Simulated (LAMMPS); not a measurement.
LAMMPS 22 Jul 2025, classical MD, EAM (Cu_mishin1.eam.alloy): Cu, 10976 atoms.

- task: MD, nve
- potential: EAM, Cu_mishin1.eam.alloy
- copies of the repeat unit: 14×14×14
- shape (slab and sphere leave vacuum in the box): bulk
- neighbor skin: 2 Å
- neigh_modify: every 1 delay 0 check yes
- newton: on (default)
- atom_modify sort (bins of 2 Å where set): 1000 (default)
- comm_style: brick (default)
- box: 50.6 × 50.6 × 50.6 Å
- start: generated fcc lattice, warmed in an untimed run

All runs start from one configuration, warmed at this fixed volume for 1000 steps under a thermostat at 600 K. The run at the shortest step has a mean temperature of 597 K and a mean pressure of 3.9 GPa.

Each run covers about 2.0 ps at constant energy (mean temperature 597 K at the shortest step); σ is the standard deviation over the printed steps. Each setting ran once; only counts and results are compared.

Steps tried: 0.5 fs, 1 fs, 2 fs, 2.5 fs, 4 fs, 5 fs, 8 fs, 10 fs, 16 fs, 20 fs, 32 fs.

### Question
What is the longest step at which the total energy fluctuates by under 10 % of the kinetic energy's fluctuation?

### Answer
10 fs. The run fails or blows up at 32 fs.

| time step | σ(E total)/σ(E kinetic) | last minus first total energy (meV/atom) | mean temperature (K) |
|---|---|---|---|
| 0.5 fs | 9.2e-5 | under 0.001 | 597 |
| 1 fs | 0.00037 | under 0.001 | 597 |
| 2 fs | 0.0015 | under 0.001 | 597 |
| 2.5 fs | 0.0023 | −0.0013 | 597 |
| 4 fs | 0.0059 | −0.0020 | 596 |
| 5 fs | 0.0093 | −0.0011 | 595 |
| 8 fs | 0.025 | +0.019 | 592 |
| 10 fs | 0.040 | +0.058 | 589 |
| 16 fs | 0.13 | +0.44 | 575 |
| 20 fs | 0.29 | +1.4 | 563 |
| 32 fs | stops: Lost atoms | — | — |

The bar is a choice.
